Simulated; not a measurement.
# Response to strain in CsPbBr3

Base system: CsPbBr$_{3}$ in the cubic perovskite structure (space group Pm-3m, No. 221; a = 6.003 Å). Axes: x, y, z lie along the cube axes.

Strains are applied to the cell and any free atomic positions relax; under biaxial strain the out-of-plane vector relaxes too.

All numbers come from an electronic-structure code, PBE, PAW, cutoff 420 eV, spin-orbit coupling left out.

Candidates:
(a) biaxial strain −0.60 %, plane normal [001], relaxed out of plane
(b) biaxial strain −2.40 %, plane normal [001], relaxed out of plane
(c) biaxial strain −3.00 %, plane normal [001], relaxed out of plane
(d) biaxial strain −1.80 %, plane normal [001], relaxed out of plane

Notes on the quantities. energy relative to the base: free energy F.

Problem. Order them by energy relative to the base, lowest first.

Solution. (a) biaxial strain −0.60 %, plane normal [001], relaxed out of plane (+0.5 meV/atom), (d) biaxial strain −1.80 %, plane normal [001], relaxed out of plane (+4.4 meV/atom), (b) biaxial strain −2.40 %, plane normal [001], relaxed out of plane (+8.0 meV/atom), (c) biaxial strain −3.00 %, plane normal [001], relaxed out of plane (+13 meV/atom)

No phonon test of stability was made. Many cubic perovskites are stable only at high temperature; tilts and polar distortions were not tested. This is not the structure that CsPbBr3 has at room temperature and ambient pressure.
